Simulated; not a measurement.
Data:

```
CELL_PARAMETERS angstrom
      1.55784     0.89942     5.78523
     -1.55784     0.89942     5.78523
      0.00000    -1.79884     5.78523
ATOMIC_POSITIONS crystal
  Mo 0.99973 0.99973 0.99973
  S  0.42298 0.42298 0.42298
  S  0.24330 0.24330 0.24330
```

Method: r2SCAN, rigid bands (plane waves, PAW, scalar-relativistic). Condition of this run: functional r2SCAN on the same cell. How the cell was made: cell and atoms relaxed with PBEsol+d3bj.

Q: Predict the electron conductivity mass (n e² τ/σ) at 300 K, by direction if it differs.

A: 0.68 (x), 0.68 (y), 0.45 (z) mₑ.

Q: And the band gap?

A: 0.65 eV at this level; semilocal functionals usually fall short of the measured gap.

Rigid bands, one relaxation time for all states, no polarons. Spin-orbit coupling is left out; where it splits the top of the valence band it changes the hole mass and lowers the gap. Geometry: cell and atoms relaxed with PBEsol+D3(BJ). Under r2SCAN this cell is compressed, at a pressure of about 9 GPa, so the gap and masses are those of a compressed crystal, not of the r2SCAN equilibrium cell.

MoS2 (R3m) is not the form stable at room temperature and pressure; it is a metastable, high-pressure, high- or low-temperature or hypothetical form.
